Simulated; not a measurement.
Substrate model: Si(100) 2x1 dimer surface, one row of 4 dimers, 5 layers, bottom layer H-capped and fixed, every top atom capped by H; cell 7.7 x 15.3 Å; two neighbouring H replaced by OH; about 5 Å thick over the host's atoms, 24 atoms held; the lower dihydride is canted and the layers over it are shifted sideways by a few tenths of an Å, alike in all states. The numbers are results of PBE-D3(BJ) (plane waves to 420 eV, PAW), not measurements. Sampling: 2x1x1 k points. The slab states were run without spin polarisation. Slab thickness, cell and mesh are as stated and are not converged limits. All energies are electronic energies at 0 K, without vibrations. Each state was relaxed from one prepared geometry.

One SiHCl3 a cell is brought to Si(100)-2x1:H with two OH. Relaxed result near the molecule:

| atom | x (Å) | y (Å) | z (Å) |
|---|---|---|---|
| Si(32) | 1.670 | 8.299 | 7.625 |
| Si(33) | 1.672 | 12.152 | 7.600 |
| Si(35) | 4.078 | 12.144 | 7.608 |
| H(60) | 1.120 | 12.163 | 8.996 |
| H(61) | 4.616 | 12.136 | 9.009 |
| O(62) | 4.872 | 8.346 | 9.128 |
| H(63) | 4.361 | 8.033 | 9.894 |
| O(64) | 1.118 | 8.240 | 9.213 |
| H(65) | 0.154 | 8.271 | 9.334 |
| Si(a0) | 2.462 | 10.200 | 11.213 |
| Cl(a1) | 3.085 | 8.375 | 11.942 |
| Cl(a2) | 3.524 | 11.665 | 12.173 |
| Cl(a3) | 0.476 | 10.462 | 11.614 |
| H(a4) | 2.754 | 10.295 | 9.772 |

Question: What is the adsorption energy against the free SiHCl3 and the slab before, and how much of it is dispersion?

Answer: -0.42 eV (negative: bound); the D3 term gives -0.41 eV of it. Its closest contacts to the rest of the cell: Cl(a1)...H(63) 2.44 Å, H(a4)...H(60) 2.60 Å, H(a4)...O(64) 2.69 Å.
